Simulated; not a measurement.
DFT, LDA, plane waves, the program's default PAW files: Cs, supercell, atoms displaced (from the phase in space group 225, mp-1055940) (Cs8), 8 atoms. Basis and mesh were picked for this test and aren't claimed converged.

```json
{
  "cell": "11.17, 11.17, 11.17 Å; 60, 60, 60°",
  "distance_to_the_nearest_atom": "5.48 to 5.54 Å",
  "task": "single point",
  "k mesh": "2×2×2",
  "hamiltonian.xc": "lda",
  "kind_of_files": "paw",
  "scf.occupations.method": "fermi_dirac",
  "scf.occupations.width": "0.1 eV",
  "scf.initial_density.chi_scale": "0.1",
  "output.forces": "true",
  "binding of workers (--pin)": "off",
  "k-point pools (--kpoint-pools)": "1",
  "memory maximum (--max-ram)": "8GiB",
  "accuracy": "medium (default)",
  "basis.precision": "auto (default)",
  "basis.xc_grid": "1 (default)",
  "scf.eigensolver.kind": "auto (default)",
  "scf.convergence.dr2_threshold": "9.84832e-07 (default)",
  "scf.lower_state_search": "light (default)",
  "k-points after symmetry": "8",
  "bands_at_the_start": "44",
  "electrons": "72",
  "plane waves at Γ": "19339",
  "cutoff (eV)": "420",
  "FFT grid": "75×75×75",
  "symmetry_operations": "1"
}
```

Settings of this run: scf.mixing.algorithm = anderson, scf.mixing.preconditioner = auto, scf.mixing.ndim = 1, scf.algorithm = auto; 4 threads.

```
iteration  dr2 (eV)    Hψ
---------  --------  ----
1           1.01e-1  4153
2           5.50e-2   680
3           3.04e-2   416
4           1.70e-2   416
5           9.61e-3   416
6           5.51e-3   416
7           3.18e-3   416
8           1.85e-3   416
9           1.09e-3   416
10          6.40e-4   416
11          3.79e-4   416
12          2.25e-4   416
13          1.34e-4   416
14          8.06e-5   416
15          4.85e-5   416
16          2.94e-5   416
17          1.78e-5   416
18          1.09e-5   416
19          6.68e-6   416
20          4.11e-6   416
21          2.54e-6   416
22          1.58e-6   416
23          9.86e-7  1047
24          6.18e-7   944
```

It converged after 24 SCF iterations (all cycles of the run, searches included).

Question: The cycle is slow. Which setting should be changed?

Answer: One answer among several that fit: scf.mixing.ndim = not set (8 SCF iterations (all cycles of the run, searches included)) or scf.mixing.ndim = 4 (8 SCF iterations (all cycles of the run, searches included)) or scf.mixing.ndim = 16 (8 SCF iterations (all cycles of the run, searches included)), all else kept. With more settings changed, the fewest of all runs of this system: scf.mixing.algorithm = auto (default), scf.mixing.preconditioner = local_kerker, scf.mixing.ndim = not set (6). The first change moves the result by: energy under 0.001 meV/atom, forces (largest component) 0.0080 meV/Å. Counts are of single runs.

Keys are those of the program.
